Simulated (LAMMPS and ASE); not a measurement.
Interatomic potentials scored against PBE on 6 thermal frames of Ag (fcc), 32 atoms, from CHGNet MD at 1140 K and 0 GPa (started from the crystal; by its diffusion the run was solid).

Reference: DFT, PBE, plane waves, the unnamed code's default PAW set, run with the unnamed code at one k-point, whose own sampling error enters the misses (most for metals); rms force 0.68 eV/Å, static pressure -0.8 GPa, which carries the basis error of a finite cutoff. Potentials ran in LAMMPS and ASE. The frames were drawn by MD with CHGNet 0.3.0, so they lie where that potential goes, which can favour it. The MPtrj networks were trained on PBE and PBE+U, and their training set holds relaxations of crystals, many of these compositions among them. Potentials trained on another functional, or fitted to measurement, also carry the gap between that and the reference.

- EAM-type universal-3 set of Foiles, Baskes and Daw: classical MD, LAMMPS pair style eam, the elements' _u3.eam files (universal-3 set of Foiles, Baskes and Daw)
- CHGNet r2SCAN: CHGNet transfer-learned on r2SCAN data
- fitted Lennard-Jones: Lennard-Jones 12-6 pair potential, with sigma and epsilon fitted to these very forces
- MEAM library.meam-Ag: classical MD, LAMMPS pair style meam, file library.meam (library.meam-Ag)
- SevenNet-l3i5: SevenNet-l3i5, trained on MPtrj
- CHGNet 0.3.0: CHGNet 0.3.0, trained on MPtrj (PBE and PBE+U)
- SevenNet-0: SevenNet-0, trained on MPtrj
- EMT: effective-medium theory as shipped with ASE

| potential | force RMSE (eV/Å) | RMSE over rms force | force correlation | relative energy RMSE (meV/atom) | static pressure miss (GPa) |
|---|---|---|---|---|---|
| EAM-type universal-3 set of Foiles, Baskes and Daw | 0.082 | 0.12 | 0.99 | 3.7 | -2.8 |
| CHGNet r2SCAN | 0.23 | 0.34 | 0.98 | 5.4 | -3.6 |
| fitted Lennard-Jones | 0.13 | 0.19 | 0.98 | 3.0 | … |
| MEAM library.meam-Ag | 0.69 | 1.02 | 0.67 | 23 | -4.9 |
| SevenNet-l3i5 | 0.070 | 0.10 | … | 3.5 | +0.3 |
| CHGNet 0.3.0 | 0.089 | 0.13 | 0.99 | 4.2 | … |
| SevenNet-0 | 0.082 | 0.12 | … | 4.4 | +0.1 |
| EMT | 0.13 | 0.19 | 0.99 | 3.6 | -2.7 |

**Question.** Complete the blanks.

**Answer.** 
- SevenNet-l3i5, force correlation: 0.99
- SevenNet-0, force correlation: 0.99
- CHGNet 0.3.0, static pressure miss (GPa): +0.7
- fitted Lennard-Jones, static pressure miss (GPa): +3.8
